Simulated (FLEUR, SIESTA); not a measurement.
A FLEUR input for a self-consistent single point of CsPbBr3 (P1, 5 atoms in the cell) (DFT, PBE, all-electron FLAPW (FLEUR), scalar-relativistic valence):

Input of the input generator:

```
CsPbBr3
&input film=f /
11.0926923516 0.0000000000 0.0000000000
0.0000000000 11.0926923516 0.0000000000
0.0000000000 0.0000000000 11.0926923516
1.0
1.0 1.0 1.0

5
55 0.0057830000 -0.0065860000 -0.0113810000
82 0.4990270000 0.4941760000 0.4995670000
35 0.4936900000 -0.0023510000 0.5017520000
35 -0.0035760000 0.5046190000 0.4983180000
35 0.5050760000 0.5101410000 0.0117440000

&comp jspins=1 /
&kpt div1=3 div2=3 div3=3 /
&end /
```

```xml
<?xml version="1.0" encoding="UTF-8" standalone="no"?>
<fleurInput fleurInputVersion="0.39">
   <comment>
      CsPbBr3                                                                                             
   </comment>
   <calculationSetup>
      <cutoffs Kmax="3.9" Gmax="11.7" GmaxXC="11.7" numbands="0"/>
      <scfLoop itmax="100" minDistance="0.00001" maxIterBroyd="25" imix="Anderson" alpha="0.05" precondParam="0.0" spinf="2.0"/>
      <coreElectrons ctail="T" frcor="F" kcrel="0" coretail_lmax="0"/>
      <xcFunctional name="pbe" relativisticCorrections="F"/>
      <magnetism jspins="1"/>
      <soc l_soc="F" theta="0.0" phi="0.0" spav="F"/>
      <expertModes spex="0" secvar="F"/>
      <geometryOptimization l_f="T" forcealpha="1.0" forcemix="BFGS" epsdisp="0.00001" epsforce="0.00001"/>
      <ldaU l_linMix="F" mixParam="0.05" spinf="1.0"/>
   </calculationSetup>
   <cell>
      <bzIntegration valenceElectrons="44.0" mode="hist" fermiSmearingEnergy="0.00036749">
         <kPointListSelection listName="default-1"/>
         <!-- k-points included here -->
         <xi:include xmlns:xi="http://www.w3.org/2001/XInclude" href="kpts.xml"> </xi:include>
      </bzIntegration>
      <!-- symmetry operations included here -->
      <xi:include xmlns:xi="http://www.w3.org/2001/XInclude" href="sym.xml"> </xi:include>
      <bulkLattice scale="1.0">
         <bravaisMatrix>
            <row-1>   11.0926923516000002     0.0000000000000000     0.0000000000000000</row-1>
            <row-2>    0.0000000000000000    11.0926923516000002     0.0000000000000000</row-2>
            <row-3>    0.0000000000000000     0.0000000000000000    11.0926923516000002</row-3>
         </bravaisMatrix>
      </bulkLattice>
   </cell>
   <atomSpecies>
      <species name="Cesium (Cs)" element="Cs" atomicNumber="55">
         <mtSphere radius="2.68" gridPoints="925" logIncrement="0.014"/>
         <atomicCutoffs lmax="10" lnonsphr="8"/>
         <electronConfig flipSpins="F">
            <coreConfig>(1s1/2) (2s1/2) (2p1/2) (2p3/2) (3s1/2) (3p1/2) (3p3/2) (4s1/2) (3d3/2) (3d5/2) (4p1/2) (4p3/2) (4d3/2) (4d5/2)</coreConfig>
            <valenceConfig>(5s1/2) (5p1/2) (5p3/2) (6s1/2)</valenceConfig>
            <stateOccupation state="(6s1/2)" spinUp="0.5" spinDown="0.5"/>
         </electronConfig>
         <energyParameters s="6" p="6" d="5" f="4"/>
         <lo type="SCLO" l="0" n="5" eDeriv="0"/>
         <lo type="SCLO" l="1" n="5" eDeriv="0"/>
      </species>
      <species name="Lead (Pb)" element="Pb" atomicNumber="82">
         <mtSphere radius="2.59" gridPoints="893" logIncrement="0.015"/>
         <atomicCutoffs lmax="10" lnonsphr="8"/>
         <electronConfig flipSpins="F">
            <coreConfig>(1s1/2) (2s1/2) (2p1/2) (2p3/2) (3s1/2) (3p1/2) (3p3/2) (4s1/2) (3d3/2) (3d5/2) (4p1/2) (4p3/2) (5s1/2) (4d3/2) (4d5/2) (4f5/2) (4f7/2) (5p1/2) (5p3/2)</coreConfig>
            <valenceConfig>(6s1/2) (5d3/2) (5d5/2) (6p1/2) (6p3/2)</valenceConfig>
            <stateOccupation state="(6p1/2)" spinUp="0.3333333333333" spinDown="0.3333333333333"/>
            <stateOccupation state="(6p3/2)" spinUp="0.6666666666667" spinDown="0.6666666666667"/>
         </electronConfig>
         <energyParameters s="6" p="6" d="6" f="5"/>
         <lo type="SCLO" l="2" n="5" eDeriv="0"/>
      </species>
      <species name="Bromine (Br)" element="Br" atomicNumber="35">
         <mtSphere radius="2.59" gridPoints="893" logIncrement="0.014"/>
         <atomicCutoffs lmax="10" lnonsphr="8"/>
         <electronConfig flipSpins="F">
            <coreConfig>(1s1/2) (2s1/2) (2p1/2) (2p3/2) (3s1/2) (3p1/2) (3p3/2) (3d3/2) (3d5/2)</coreConfig>
            <valenceConfig>(4s1/2) (4p1/2) (4p3/2)</valenceConfig>
            <stateOccupation state="(4p1/2)" spinUp="0.8333333333333" spinDown="0.8333333333333"/>
            <stateOccupation state="(4p3/2)" spinUp="1.6666666666667" spinDown="1.6666666666667"/>
         </electronConfig>
         <energyParameters s="4" p="4" d="4" f="4"/>
      </species>
   </atomSpecies>
   <atomGroups>
      <atomGroup species="Cesium (Cs)">
         <relPos label="                   1">.0057830000 -.0065860000 -.0113810000</relPos>
         <force calculate="T" relaxXYZ="TTT"/>
      </atomGroup>
      <atomGroup species="Lead (Pb)">
         <relPos label="                   2">.4990270000 .4941760000 .4995670000</relPos>
         <force calculate="T" relaxXYZ="TTT"/>
      </atomGroup>
      <atomGroup species="Bromine (Br)">
         <relPos label="                   3">.4936900000 -.0023510000 -.4982480000</relPos>
         <force calculate="T" relaxXYZ="TTT"/>
      </atomGroup>
      <atomGroup species="Bromine (Br)">
         <relPos label="                   4">-.0035760000 -.4953810000 .4983180000</relPos>
         <force calculate="T" relaxXYZ="TTT"/>
      </atomGroup>
      <atomGroup species="Bromine (Br)">
         <relPos label="                   5">-.4949240000 -.4898590000 .0117440000</relPos>
         <force calculate="T" relaxXYZ="TTT"/>
      </atomGroup>
   </atomGroups>
   <output dos="F" band="F" slice="F">
      <checks vchk="F" cdinf="F"/>
      <bandDOS minEnergy="-.5*Htr" maxEnergy="0.5*Htr" sigma="0.015" storeEVData="T"/>
      <vacuumDOS vacdos="F" integ="F" star="F" nstars="0" locx1="0.0" locy1="0.0" locx2="0.0" locy2="0.0" nstm="0" tworkf="0.0"/>
      <unfoldingBand unfoldBand="F" supercellX="1" supercellY="1" supercellZ="1"/>
      <plotting iplot="0" polar="F">
         <plot TwoD="T" vec1="  1.0  0.0  0.0" vec2="  0.0  1.0  0.0" vec3="  0.0  0.0  1.0" zero="  0.0  0.0  0.0" file="plot"/>
      </plotting>
      <chargeDensitySlicing numkpt="0" minEigenval="0.0" maxEigenval="0.0" nnne="0" pallst="F"/>
      <specialOutput eonly="F"/>
      <magneticCircularDichroism mcd="F" energyLo="-10.0" energyUp="0.0"/>
   </output>
  <!-- We include the file relax.xml here to enable relaxations (see documentation) -->
  <xi:include xmlns:xi="http://www.w3.org/2001/XInclude" href="relax.xml"> <xi:fallback/> </xi:include>
</fleurInput>
```

Translate this input to SIESTA.

This is the input that was run; spellings and numerical settings could be chosen otherwise.

```
# files in the folder: Cs.psml Pb.psml Br.psml (PseudoDojo PBE standard)
SystemName  CsPbBr3
SystemLabel CsPbBr3

NumberOfAtoms                5
NumberOfSpecies              3
%block ChemicalSpeciesLabel
  1 55 Cs
  2 82 Pb
  3 35 Br
%endblock ChemicalSpeciesLabel
LatticeConstant              1.0 Bohr
%block LatticeVectors
    11.092692352    0.000000000    0.000000000
     0.000000000   11.092692352    0.000000000
     0.000000000    0.000000000   11.092692352
%endblock LatticeVectors
AtomicCoordinatesFormat      Ang
%block AtomicCoordinatesAndAtomicSpecies
     0.033946210   -0.038659820   -0.066806470  1
     2.929288490    2.900813120    2.932458290  2
     2.897960300   -0.013800370    2.945284240  3
    -0.020991120    2.962113530    2.925126660  3
     2.964796120    2.994527670    0.068937280  3
%endblock AtomicCoordinatesAndAtomicSpecies

XC.functional                GGA
XC.authors                   PBE
PAO.BasisSize                DZP
PAO.EnergyShift              0.01 Ry
MeshCutoff                   350 Ry
%block kgrid.MonkhorstPack
    3   0   0  0.0
    0   3   0  0.0
    0   0   3  0.0
%endblock kgrid.MonkhorstPack
OccupationFunction           FD
ElectronicTemperature        10.0 meV

MaxSCFIterations             150
SCF.Mixer.Method             Pulay
SCF.Mixer.Weight             0.2
SCF.Mixer.History            8
SCF.DM.Tolerance             1.0E-05
Diag.ParallelOverK           true
WriteForces                  true
Charge.Mulliken              end
```

Basis settings and potentials, where a program has them, do not carry over. This input uses DFT, GGA PBE, numerical atomic orbitals DZP, PseudoDojo PBE standard norm-conserving potentials (rewritten from UPF to PSML).

The starting cell has typed, rounded lattice constants, without a prior relaxation at this level. For this run, on top of that: atoms moved at random.
